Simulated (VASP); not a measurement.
CuCl: band gap against strain

CuCl (zinc blende, F-43m, 18.480 Å³/atom and stress up to 0.24 GPa in the relaxed cell, cube axes along x, y and z) under an equal strain ε along all three axes. PBEsol in VASP (plane waves, PAW), 480 eV, 10×10×10 Γ-centred mesh, Gaussian smearing 0.05 eV; ions are relaxed, or left where forces stay under 0.02 eV/Å, within the symmetry of each cell. Against the start cell, which lies near the measured one, the relaxed cell differs by -6.6 % in volume; the values below rest on it. Gaps are the smallest on the run's k-mesh, which can miss an edge that lies off it, without spin-orbit coupling; in all rows the valence edge lies at Γ and the conduction edge at Γ.

Here s stands for strain and Eg for gap.

```csv
strain (%),gap (eV)
-1.50,0.659
-1.00,0.625
-0.50,0.592
0.00,0.560
0.50,0.529
1.00,0.499
1.50,0.471
3.00,?
```

Fit Eg against s with a straight line, and predict the withheld value at s = 3.00.

Means: s 0, Eg 0.5621. About the means, the sum of products is -0.43950 and the sum of squares of s is 7.0000; the slope is their ratio. Least squares gives Eg = 0.5621 - 0.06279·s. Residuals (row less fit): 0.0027, 0.0001, -0.0015, -0.0021, -0.0017, -0.0003, 0.0031; standard error 0.0023 (degrees of freedom: 5). Over these rows the gap moves by -6.28 ± 0.09 eV per unit strain, or -2.1 eV per unit of ln V. At the withheld row, Eg = 0.5621 - 0.06279 × 3.0 = 0.3737 eV. The calculation gives 0.391 eV, 0.0173 eV above the prediction (6.5 % of the range of Eg in the table). The row lies outside the fitted rows, so this is an extrapolation. From the scatter of the fitted rows alone, a prediction at this place has a standard error of 0.0036 eV, so the miss is 4.8 times that.

A polynomial of degree 2 through the 12 other runs of the series gives 0.392 there, so most of the miss is curvature that the fit leaves out. Other structures, which can take over under pressure, weren't tried. Rows are the converged runs of the series near zero and its far end, less any whose ions stayed unrelaxed beside relaxed ones; series whose fitted rows scatter by over a few per cent of the range, as at a crossing or softening among them, aren't shown in this form. Most that stay on the fit to the last digits aren't either.
